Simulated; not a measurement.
A geometry from early in the relaxation of a Ru slab with (0001) or (111) faces (9 atoms a cell, 9 planes), at the in-plane lattice given.

```
CELL_PARAMETERS angstrom
      2.70000     0.00000     0.00000
      1.35000     2.33827     0.00000
      0.00000     0.00000    34.50000
ATOMIC_POSITIONS crystal
  Ru 0.00000 0.00000 0.23137
  Ru 0.66667 0.66667 0.29077
  Ru 0.00000 0.00000 0.35337
  Ru 0.66667 0.66667 0.41685
  Ru 0.00000 0.00000 0.47981
  Ru 0.66667 0.66667 0.54278
  Ru 0.00000 0.00000 0.60626
  Ru 0.66667 0.66667 0.66886
  Ru 0.00000 0.00000 0.72826
```

Slab: 9 atoms; k 12x12x1, smearing 0.1 eV, dipole-corrected; one frame; start symmetry kept, larger cells not searched; no spin, no spin-orbit, no U.

Which of the free atoms feel forces over three tenths of the largest in PBE, and what are they?



```
atom  Fx (eV/Å)    Fy     Fz
----  ---------  ----  -----
Ru1        0.00  0.00  -0.32
Ru9        0.00  0.00   0.32
Ru2        0.00  0.00   0.31
Ru8        0.00  0.00  -0.31
Ru3        0.00  0.00   0.16
Ru7        0.00  0.00  -0.16
```
